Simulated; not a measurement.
**Band edges of zincblende SiC (F-43m) under biaxial stress in the (001) plane**

Cell and atoms are relaxed with r2SCAN to each stress (compression positive); bands and masses by r2SCAN with spin-orbit coupling, rigid bands (plane waves, PAW). Strains are changes of length against the unloaded cell.

Space group F-43m (No. 216); a = b = c = 4.356 Å, α = β = γ = 90.00°

| atom | site | symmetry | x | y | z |
|---|---|---|---|---|---|
| Si | 4d | -43m | 0.7500 | 0.7500 | 0.7500 |
| C | 4a | -43m | 0.0000 | 0.0000 | 0.0000 |
(The calculation used a cell of 2 atoms; values per cell refer to that cell.)

```json
[
 {"stress (GPa)": "-2.00", "strain [001] (%)": "-0.29", "strain [100] (%)": "0.44", "gap (eV)": "1.639", "mₑ* [001]": "0.52", "mₑ* [100]": "0.24", "mₕ* [001]": "0.67", "mₕ* [100]": "0.70"},
 {"stress (GPa)": "-1.00", "strain [001] (%)": "-0.14", "strain [100] (%)": "0.22", "gap (eV)": "1.675", "mₑ* [001]": "0.40", "mₑ* [100]": "0.26", "mₕ* [001]": "0.67", "mₕ* [100]": "0.69"},
 {"stress (GPa)": "0", "strain [001] (%)": "0", "strain [100] (%)": "0", "gap (eV)": "1.711", "mₑ* [001]": "0.30", "mₑ* [100]": "0.30", "mₕ* [001]": "0.68", "mₕ* [100]": "0.68"},
 {"stress (GPa)": "1.00", "strain [001] (%)": "0.14", "strain [100] (%)": "-0.22", "gap (eV)": "1.689", "mₑ* [001]": "0.25", "mₑ* [100]": "0.32", "mₕ* [001]": "0.70", "mₕ* [100]": "0.67"},
 {"stress (GPa)": "2.00", "strain [001] (%)": "0.28", "strain [100] (%)": "-0.43", "gap (eV)": "1.667", "mₑ* [001]": "0.24", "mₑ* [100]": "0.33", "mₕ* [001]": "0.72", "mₕ* [100]": "0.65"}
]
```

[001] is the normal of the loaded plane; [010] strains as [100]. Masses are conductivity masses at 300 K in electron masses.

Task: From the two loads next to zero, find the biaxial modulus and the ratio of out-of-plane to in-plane strain.

Result: Between -1.00 and 1.00 GPa the strain along [100] changes by -0.44 % and that along [001] by 0.28 %. The modulus is 2.00/0.0044 = 450 GPa and the ratio of the strains 0.64 (r2SCAN, atoms relaxed). For a cubic (001) plane the ratio is 2C₁₂/C₁₁ and the modulus C₁₁ + C₁₂ − 2C₁₂²/C₁₁, which gives C₁₁ ≈ 410 GPa and C₁₂ ≈ 130 GPa.

Task: How fast does the gap move on either side of zero load?

Result: Under tension, (1.639 − 1.711) eV over -2.00 GPa = 36 meV/GPa, or about -16 eV per unit strain; under compression, (1.667 − 1.711) eV over 2.00 GPa = -22 meV/GPa, or about 10 eV per unit strain. The two slopes part by 58 meV/GPa; gaps are resolved to about 0.01 eV, which allows 10 meV/GPa, so they differ, even in sign: the gap has a turning point near zero load.

Task: Take the carrier density and the relaxation time as fixed, so that ρ ∝ m*. What gauge factor (Δρ/ρ)/ε follows for current along [100] at the loads next to zero?

Result: electrons at -1.00 GPa: (0.26/0.30 − 1)/0.0022 ≈ -61. These are means over a finite load; the small-strain gauge factor differs, most where the load has already emptied the upper valleys or bands. Carriers and loads whose mass moves by under 12 % aren't resolved and aren't listed. The change of shape, which adds a term of order 1 to 2, and that of the scattering between valleys or bands are left out.

Masses are those of dilute carriers in rigid bands with one relaxation time, without polarons. Third decimals of gaps are kept for the arithmetic. Every relaxation keeps the zincblende phase (space group I-4m2 under this load), so a transition, a distortion that breaks the symmetry or fracture can't show.
